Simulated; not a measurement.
Start from WSe₂ in the 2H-MoS2 type structure (space group P6_3/mmc, No. 194; a = 3.2995 Å, c = 13.1475 Å; layered, stacked along the Cartesian z axis).

Structures relaxed with r2SCAN+rVV10, PAW, 500 eV (spin-orbit coupling left out), earlier PAW set.

Base:

Simulated powder pattern, Co Kα, λ = 1.79026 Å (kinematic, ideal powder, no thermal factors, no anomalous dispersion; the 10 strongest lines at most, above 2 %, up to 2θ = 90°):

| 2θ (°) | I/Imax (%) | hkl |
|---|---|---|
| 15.65 | 97 | (002) |
| 36.51 | 36 | (100) |
| 39.95 | 16 | (102) |
| 43.92 | 100 | (103) |
| 55.11 | 49 | (105) |
| 65.72 | 28 | (110) |
| 66.00 | 9.0 | (008) |
| 68.03 | 14 | (112) |
| 82.44 | 18 | (203) |
| 85.56 | 9.4 | (116) |

Perturbation: full substitution W → H, then cell and atoms are relaxed.

Q: Where do the lines fall after the change?

A: 
Simulated powder pattern, Co Kα, λ = 1.79026 Å (kinematic, ideal powder, no thermal factors, no anomalous dispersion; the 10 strongest lines at most, above 2 %, up to 2θ = 90°):

```json
[
 {"2θ (°)": "35.01", "d (Å)": "2.976", "I/Imax (%)": "38", "hkl": "(100)"},
 {"2θ (°)": "36.69", "d (Å)": "2.844", "I/Imax (%)": "100", "hkl": "(101)"},
 {"2θ (°)": "43.45", "d (Å)": "2.418", "I/Imax (%)": "26", "hkl": "(004)"},
 {"2θ (°)": "48.33", "d (Å)": "2.187", "I/Imax (%)": "39", "hkl": "(103)"},
 {"2θ (°)": "56.98", "d (Å)": "1.877", "I/Imax (%)": "18", "hkl": "(104)"},
 {"2θ (°)": "62.80", "d (Å)": "1.718", "I/Imax (%)": "28", "hkl": "(110)"},
 {"2θ (°)": "66.99", "d (Å)": "1.622", "I/Imax (%)": "22", "hkl": "(105)"},
 {"2θ (°)": "75.00", "d (Å)": "1.470", "I/Imax (%)": "13", "hkl": "(201)"},
 {"2θ (°)": "79.46", "d (Å)": "1.401", "I/Imax (%)": "29", "hkl": "(114)"},
 {"2θ (°)": "83.00", "d (Å)": "1.351", "I/Imax (%)": "8.6", "hkl": "(203)"}
]
```

The indices refer to each structure's own conventional cell; one index is shown for lines that coincide.

Whether these cells are dynamically stable was not tested. As relaxed here, HSe2 is a hypothetical phase, not in the database extracts checked. The final runs are not spin-polarised. HSe2 changed shape or symmetry markedly on relaxing and may have left the parent's structure type.
